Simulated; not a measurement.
```
CELL_PARAMETERS angstrom
      3.20365     0.00000     0.00000
     -1.60183     2.77445     0.00000
      0.00000     0.00000    63.50090
ATOMIC_POSITIONS crystal
  B  0.00000 0.00000 0.00023
  P  0.00000 0.00000 0.03153
  B  0.66667 0.33333 0.04198
  P  0.66667 0.33333 0.07295
  B  0.33333 0.66667 0.08331
  P  0.33333 0.66667 0.11429
  B  0.00000 0.00000 0.12470
  P  0.00000 0.00000 0.15601
  B  0.33333 0.66667 0.16650
  P  0.33333 0.66667 0.19777
  B  0.00000 0.00000 0.20827
  P  0.00000 0.00000 0.23954
  B  0.33333 0.66667 0.25004
  P  0.33333 0.66667 0.28131
  B  0.00000 0.00000 0.29181
  P  0.00000 0.00000 0.32309
  B  0.33333 0.66667 0.33357
  P  0.33333 0.66667 0.36486
  B  0.00000 0.00000 0.37531
  P  0.00000 0.00000 0.40628
  B  0.66667 0.33333 0.41665
  P  0.66667 0.33333 0.44763
  B  0.33333 0.66667 0.45803
  P  0.33333 0.66667 0.48935
  B  0.66667 0.33333 0.49984
  P  0.66667 0.33333 0.53110
  B  0.33333 0.66667 0.54160
  P  0.33333 0.66667 0.57288
  B  0.66667 0.33333 0.58337
  P  0.66667 0.33333 0.61465
  B  0.33333 0.66667 0.62514
  P  0.33333 0.66667 0.65642
  B  0.66667 0.33333 0.66690
  P  0.66667 0.33333 0.69820
  B  0.33333 0.66667 0.70864
  P  0.33333 0.66667 0.73961
  B  0.00000 0.00000 0.74998
  P  0.00000 0.00000 0.78096
  B  0.66667 0.33333 0.79136
  P  0.66667 0.33333 0.82268
  B  0.00000 0.00000 0.83317
  P  0.00000 0.00000 0.86444
  B  0.66667 0.33333 0.87494
  P  0.66667 0.33333 0.90621
  B  0.00000 0.00000 0.91671
  P  0.00000 0.00000 0.94798
  B  0.66667 0.33333 0.95848
  P  0.66667 0.33333 0.98975
```

All values below come from PBE (plane waves to 420 eV, PAW). Scalar-relativistic, without spin–orbit coupling; PBE gaps are too small against experiment. Its k-point mesh 9×9×1, Fermi–Dirac width 0.01 eV.

**Question.** Which polytype is this, and how does it compare with the cubic form?

**Answer.** BP 24R (hcchhhhh), stacking ACBABABABACBCBCBCBACACAC, hexagonality 75 %, space group R3m (a stacking that need not occur in nature); +7.4 meV/atom against 3C, layer spacing over a = 0.8259 (ideal 0.8165).
